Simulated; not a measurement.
Take Pd in the fcc (Cu type) structure (space group Fm-3m, No. 225; a = 3.943 Å) as the base. Axes: x, y, z lie along the cube axes.

All numbers come from PBE (PAW; 420 eV plane waves; no SOC).

Strains are applied to the cell and any free atomic positions relax.

One change was made to it. Results:

```tsv
quantity	base	after
energy relative to the base (free energy F)	0 meV/atom	+1.1 meV/atom
shortest interatomic distance	278.8 pm	276.2 pm
band gap	zero	zero
```

### Question
Which change produced these results?
A) strain tensor (xx, yy, zz, yz, xz, xy) = (+1.15, +0.94, −1.79, +2.03, −1.06, +0.58) %
B) tensor shear ε_yz = −0.94 %
C) uniaxial strain ε_xx = −2.45 %
D) uniaxial strain ε_yy = +2.94 %

### Answer
B, tensor shear ε_yz = −0.94 %. For comparison, the energy relative to the base in the other runs: uniaxial strain ε_xx = −2.45 % gives +6.0 meV/atom; strain tensor (xx, yy, zz, yz, xz, xy) = (+1.15, +0.94, −1.79, +2.03, −1.06, +0.58) % gives +8.7 meV/atom; uniaxial strain ε_yy = +2.94 % gives +7.8 meV/atom.

Without a gap, meshes like the base's 20×20×20 leave anisotropic stresses uncertain by several tenths of a GPa, and small strain energies with them. Stability against distortions was not tested. All final runs are without spin polarisation. Pd lies near a magnetic instability that expansion can trigger; it was not tested.
